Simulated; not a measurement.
Arrangements of (Ge,Sn) (diamond start, 16 atoms, Ge 0.625, Sn 0.375; order 0 is random, negative favours unlike neighbours; against end members of that type):

A. C2 cell, first-shell order +0.20
B. Amm2 cell, first-shell order -0.60
C. C2/m cell, first-shell order +0.33

Calculation: PBE (plane waves to 420 eV, PAW). Spin–orbit coupling is left out.

Order them by mixing enthalpy, lowest first.

B (43 meV/site), A (78 meV/site), C (88 meV/site)
